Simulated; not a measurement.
**Ti: response to strain**

Start from Ti in the hcp (Mg type) structure (space group P6_3/mmc, No. 194; relaxed with 0.1 eV smearing).

```yaml
crystal:
  lattice:
    - [2.93639, 0.00000, 0.00000]
    - [-1.46820, 2.54299, 0.00000]
    - [0.00000, 0.00000, 4.64022]
  atoms:
    - { symbol: Ti, position: [0.66667, 0.33333, 0.75000] }
    - { symbol: Ti, position: [0.33333, 0.66667, 0.25000] }
```

Strains are applied to the cell (each percentage is the change in every cell length) and any free atomic positions relax.

Level of theory: r2SCAN, PAW, cutoff 500 eV, scalar-relativistic without spin-orbit coupling.

Candidates:
(a) isotropic strain +3.00 %
(b) isotropic strain +0.50 %
(c) isotropic strain +1.50 %
(d) isotropic strain +2.00 %
(e) isotropic strain +1.00 %

Notes on the quantities. energy relative to the base: free energy F.

Question: By roughly how many meV/atom does each strain raise the energy relative to the base? List them highest first.

Answer: (a) isotropic strain +3.00 % (+47 meV/atom), (d) isotropic strain +2.00 % (+22 meV/atom), (c) isotropic strain +1.50 % (+12 meV/atom), (e) isotropic strain +1.00 % (+5.5 meV/atom), (b) isotropic strain +0.50 % (+1.4 meV/atom)

Whether these cells are dynamically stable was not tested. All final runs are without spin polarisation.
